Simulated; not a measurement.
Here is the system:

```yaml
crystal:
  lattice:
    - [0.01943, 2.18837, 2.16276]
    - [2.21984, -0.00298, 2.18517]
    - [2.19842, 2.18937, 0.01844]
  atoms:
    - { symbol: N, position: [0.00000, 0.00000, 0.00000] }
    - { symbol: Ta, position: [0.50000, 0.50000, 0.50000] }
```

No spin polarisation.

Calculations: PBE (PAW; 420 eV plane waves; scalar-relativistic without spin-orbit coupling), earlier PAW set. k-mesh 23×23×23 (Γ-centred); smearing 0.1 eV (Fermi–Dirac).

Task: Predict the band gap and pressure.

Result: Band gap: zero
Pressure (mean of the normal stresses, compression positive): 11.6 GPa

The cells carry an imposed strain or load. No phonon test of stability was made. The final runs are not spin-polarised. The cell was made from TaN in the rock salt structure (space group Fm-3m, No. 225) by this change: strain tensor (xx, yy, zz, yz, xz, xy) = (−0.40, −0.81, −1.97, −0.09, +0.93, −0.05) %. This is not the structure that TaN has at room temperature and ambient pressure.
